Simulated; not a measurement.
Start from HfO2 in the fluorite structure (space group Fm-3m, No. 225; a = 5.098 Å). Axes: x, y, z lie along the cube axes.

Computed with Kohn–Sham DFT with the PBE functional, run with PAW and 420 eV plane waves, no spin-orbit coupling, earlier PAW set.

For the base:

```
Quantity    Value
--------  -------
Band gap  3.75 eV
```

The change: a pure shear with ε_xz = ε_zx = -0.0071; the atoms relax in the strained cell.

**Question.** What happens to the energy relative to the base, band gap and stress?

**Answer.** The energy rises by 0.5 meV/atom; the band gap is still 3.75 eV; the stress (xx, yy, zz, yz, xz, xy; compression positive) comes out as (0.03, 0.02, 0.03, 0.00, 0.92, 0.00) GPa.

With Hf present, leaving out spin-orbit coupling can change the band edges. Whether these cells are dynamically stable was not tested. This is not the structure that HfO2 has at room temperature and ambient pressure.
